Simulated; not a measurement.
This concerns the energy of the reaction as written. Reaction: cell A → 2 C (graphite) + HF (gas). Negative: the products are lower in energy.

Cell A: a sheet of composition C2HF laid out as a (111) plane of C (diamond, Fd-3m), 4 atoms, hexagonal cell of 2.52 Å (5.5 Å²), symmetry P3m1, 3.0 Å thick under 16 Å of vacuum, in-plane vectors held at the crystal's; planes from bottom to top: F | C × 2 | H, its two faces unlike (dipole correction applied); added, foreign or displaced atoms, above the top plane and below the bottom plane: H bound to 1 C at 1.10 Å; F bound to 1 C at 1.37 Å; a model cell; spin state with PBE: run without spin, k-point mesh 13×13×1.
```yaml
crystal:
  lattice:
    - [2.51510, 0.00000, 0.00000]
    - [-1.25755, 2.17814, 0.00000]
    - [0.00000, 0.00000, 18.91792]
  atoms:
    - { symbol: C, position: [0.33333, 0.66667, 0.51976] }
    - { symbol: C, position: [0.66667, 0.33333, 0.49438] }
    - { symbol: H, position: [0.33333, 0.66667, 0.57813] }
    - { symbol: F, position: [0.66667, 0.33333, 0.42175] }
```

Reference: C (graphite, P6₃/mmc), 4 atoms in the cell, k-point mesh 18×18×6 on the run's own vectors. Conventional cell: a = 2.4650 Å, b = 2.4650 Å, c = 6.7419 Å, α = 90.00°, β = 90.00°, γ = 120.00°.

Reference: an isolated HF molecule (singlet) in a box of 11 × 11 × 13 Å.

All numbers come from an electronic-structure code, plane waves with PAW, the program's default PAW set, cutoff 420 eV, 500 eV for r2SCAN. The structures are at rest with PBE+D3(BJ), within the held lattices; other levels are single points on them. HSE06 runs on coarser k-point meshes, mended by the PBE difference between the two meshes. Some cells are metallic or hold partly filled levels, where a hybrid on a coarse mesh is less sure. Neutral cells; Fermi-Dirac smearing of at most 0.05 eV in the solids, energies taken to zero width. The lattices are those relaxed with PBE+D3(BJ) or held as stated, so at other levels the solids can be strained, which adds to the spread. A dispersion term (D3(BJ), or D4 for r2SCAN) was computed beside these levels and is taken off wherever the name lacks it. Nuclei at rest; no vibrational terms. No correction for cell size. Cell A has symmetry P3m1 and got no random move, so less symmetric positions, which may lie lower, weren't tried.

**Question.** What is the computed value (r2SCAN+D4)?

**Answer.** -0.79 eV, for cell A → 2 C (graphite) + HF (gas).

**Question.** How does the value move with the functional?

**Answer.** 
```
Functional  value (eV)  less r2SCAN+D4
----------  ----------  --------------
PBE              -0.92           -0.13
PBE+D3(BJ)       -0.95           -0.16
r2SCAN           -0.76            0.03
HSE06            -0.81           -0.02
```

The levels span 0.19 eV, from PBE+D3(BJ) (-0.95) to r2SCAN (-0.76).
